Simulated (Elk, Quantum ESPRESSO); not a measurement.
An Elk input for a self-consistent single point of FeAl (P1, 2 atoms in the cell) (DFT, PBE, all-electron FP-LAPW, Elk's shipped species files, APW+lo basis with extra local orbitals):

```
tasks
  0

xctype
  20

rgkmax
  8.0

gmaxvr
  16.0

nxlo
  2

lorbcnd
  .true.

lmaxi
  2

stype
  0

swidth
  0.00499791

maxscl
  100

scale
  1.889726125

avec
    2.9100000000    0.0000000000    0.0000000000
    0.0000000000    2.9100000000    0.0000000000
    0.0000000000    0.0000000000    2.9100000000

atoms
  2
  'Al.in'
  1
  0.4922900000  0.5006810000  0.5052760000    0.0 0.0 0.0
  'Fe.in'
  1
  0.0077100000  -0.0006810000  -0.0052760000    0.0 0.0 0.0

ngridk
  10 10 10
```

**Question.** Give the Quantum ESPRESSO input for the same structure, mesh, smearing and functional.

**Answer.** This is the input that was run; spellings and numerical settings could be chosen otherwise.

```fortran
&CONTROL
  calculation = 'scf',
  prefix = 'feal',
  outdir = './tmp',
  pseudo_dir = './',
  tprnfor = .true.,
  tstress = .true.,
/
&SYSTEM
  ibrav = 0,
  nat = 2,
  ntyp = 2,
  ecutwfc = 55,
  ecutrho = 330,
  occupations = 'smearing',
  smearing = 'gauss',
  degauss = 0.0099958,
/
&ELECTRONS
  conv_thr = 1.0e-11,
  mixing_beta = 0.3,
/
ATOMIC_SPECIES
Al    26.9815  Al.pbe-n-rrkjus_psl.1.0.0.UPF
Fe    55.8450  Fe.pbe-n-rrkjus_psl.1.0.0.UPF
CELL_PARAMETERS {bohr}
   5.4991030227     0.0000000000     0.0000000000
   0.0000000000     5.4991030227     0.0000000000
   0.0000000000     0.0000000000     5.4991030227
ATOMIC_POSITIONS {bohr}
Al    2.7071534270    2.7532964005    2.7785647789
Fe    0.0423980843   -0.0037448892   -0.0290132675
K_POINTS {automatic}
10 10 10  0 0 0
```

Basis, cutoffs, solver keys and any potentials are the target program's own. This input uses DFT, PBE, plane waves, PSlibrary ultrasoft (PBE) pseudopotentials.

The starting cell has typed, rounded lattice constants, without a prior relaxation at this level. Its atoms were displaced at random from the sites of space group no. 221.
